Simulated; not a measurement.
**Solutes at Σ11 (113) [1-10] symmetric tilt in Al (fcc)**

These are PBE (plane waves to 420 eV, PAW) values and carry that method's errors.

One solute atom a bicrystal cell (high coverage), four sites within 1.35 Å of a boundary against the site farthest from both (only 3.77 Å away); the lowest of the four is given, negative where the solute is drawn in.

No spin-orbit coupling.

```tsv
solute	segregation energy (eV)
one Al atom replaced by Cu	-0.025
one Al atom replaced by Na	-0.27
one Al atom replaced by Si	-0.14
one Al atom replaced by Ga	-0.11
one Al atom replaced by Mg	___
one Al atom replaced by Zn	-0.070
one Al atom replaced by Sc	-0.13
one Al atom replaced by Li	___
```

Problem. Some entries are withheld; supply them.

Solution. 
- one Al atom replaced by Mg, segregation energy (eV): -0.13
- one Al atom replaced by Li, segregation energy (eV): -0.071
